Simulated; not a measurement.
Bond-angle distributions (per cent of the angles at each element, bins of 10°) of a relaxed model of amorphous Mo14S42 at 3.62 g/cm³. These are PBE-D3(BJ), scalar-relativistic without spin-orbit coupling (plane waves to 420 eV, PAW) values and carry that method's errors.

A CHGNet melt-quench gave the starting glass, which DFT then relaxed. The hot cell started wider than the set density and was brought back towards it in steps. It is the lowest in DFT energy of 4 quenches. It is a model cell: composition and starting density were chosen by hand, and all elements were melted together. The geometry includes D3(BJ) dispersion. Its density started from a set value of 3.65 and ended at 3.62 g/cm³. The simulated quench (nominally 70 K/ps over its main leg) is rapid and tends to freeze in more defects than a deposited or slowly cooled glass has. A cell of this size samples the disorder only roughly. Volume and shape were free in the relaxation. On a 2×2×2 Γ-centred mesh force components of up to 0.14 eV/Å stay, since the relaxation ran on one k-point at (1/4, 1/4, 1/4).

Neighbours within Mo-Mo 3.76 Å, Mo-S 2.82 Å, S-S 2.38 Å count as bonded. The table starts at 50°; the rest of the angles at Mo are smaller than that.

```json
[
 {"angle (°)": "50-60", "at Mo": "16", "at S": "0"},
 {"angle (°)": "60-70", "at Mo": "2", "at S": "46"},
 {"angle (°)": "70-80", "at Mo": "6", "at S": "25"},
 {"angle (°)": "80-90", "at Mo": "10", "at S": "13"},
 {"angle (°)": "90-100", "at Mo": "12", "at S": "4"},
 {"angle (°)": "100-110", "at Mo": "9", "at S": "2"},
 {"angle (°)": "110-120", "at Mo": "7", "at S": "4"},
 {"angle (°)": "120-130", "at Mo": "9", "at S": "3"},
 {"angle (°)": "130-140", "at Mo": "7", "at S": "3"},
 {"angle (°)": "140-150", "at Mo": "7", "at S": "1"},
 {"angle (°)": "150-160", "at Mo": "3", "at S": "0"},
 {"angle (°)": "160-170", "at Mo": "3", "at S": "0"},
 {"angle (°)": "170-180", "at Mo": "1", "at S": "0"}
]
```

They go with these counts of neighbours within the cut-offs, cation contacts included: Mo mean 9.5, most often 10; S mean 2.7, most often 3.
